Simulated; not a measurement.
**Carrier doping in KNbO3**

Start from KNbO3 (space group P4mm, No. 99).

```xyz
5
Lattice="3.9927 0.0000 0.0000 0.0000 3.9927 0.0000 0.0000 0.0000 4.2227" Properties=species:S:1:pos:R:3 pbc="T T T"
Nb     1.9963     1.9963     1.9366
K      0.0000     0.0000     3.9734
O      1.9963     1.9963     3.7703
O      1.9963     0.0000     1.7178
O      0.0000     1.9963     1.7178
```

Carriers are added at fixed cell with a uniform background; the Fermi–Dirac width is that of 300 K.

Computed with PBE (PAW; 420 eV plane waves; without spin-orbit coupling).

Candidates:
(a) electrons 2.0×10^21 cm⁻³
(b) holes 2.0×10^21 cm⁻³
(c) holes 3.0×10^21 cm⁻³
(d) electrons 7.0×10^21 cm⁻³

Base values:

```
Quantity                        Value
----------------------------  -------
Gap between the host's bands  1.60 eV
```

Q: Order them by gap between the host's bands, highest first.

A: (d) electrons 7.0×10^21 cm⁻³ (1.85 eV), (c) holes 3.0×10^21 cm⁻³ (1.80 eV), (b) holes 2.0×10^21 cm⁻³ (1.75 eV), (a) electrons 2.0×10^21 cm⁻³ (1.71 eV)

Carriers are added with a uniform compensating background; total energy and stress of such cells depend on the potential's zero and are not compared; many-body gap narrowing is missing at this level. Stability against distortions was not tested. This is not the structure that KNbO3 has at room temperature and ambient pressure.
